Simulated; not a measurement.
## Cu-slab (1×1) on hBN (1×1), started at antiparallel, shifted by (2/3,1/3) (the planes next to the gap being B/N below and Cu above; facing Cu atop N, held by symmetry; layers strained to one cell); the local minimum reached from a spacing of 2.1 Å, and another start can end elsewhere

These are PBE+D3(BJ) (plane waves to 420 eV, PAW) values and carry that method's errors. No spin–orbit coupling. Its k-point mesh 21×21×1, Fermi–Dirac width 0.05 eV. A dipole correction is on.

- gap between facing atomic planes = 3.09 Å
- step of the vacuum level across the stack (top less bottom) = +1.01 eV
- in-plane strain of Cu-slab against the same thin slab relaxed alone = +0.8 %
- interaction energy of the frozen layers = -33.9 meV/Å²
- end of the far start of the same cell = spacing 3.07 Å, energy 0.0 meV/Å² against this one
- interaction energy without the D3 term at this geometry = +5.4 meV/Å²
- work functions of the lower and upper faces = 3.87 and 4.88 eV
- electron and hole barriers of hBN, by shifting the isolated sheet's edges rigidly with the potential inside it = 2.60 and 2.07 eV
- work function of the free Cu-slab face = 4.88 eV
- electron barrier by the Schottky–Mott rule, from the layers frozen as in the stack = 3.78 eV

```xyz
6
Lattice="2.5088 0.0000 0.0000 -1.2544 2.1727 0.0000 0.0000 0.0000 27.2830" Properties=species:S:1:pos:R:3 pbc="T T T"
B      0.0000     1.4485     8.8296
N      1.2544     0.7242     8.8182
Cu     1.2544     0.7242    11.9172
Cu     0.0000     1.4485    13.9947
Cu     0.0000     0.0000    16.0605
Cu     1.2544     0.7242    18.1466
```
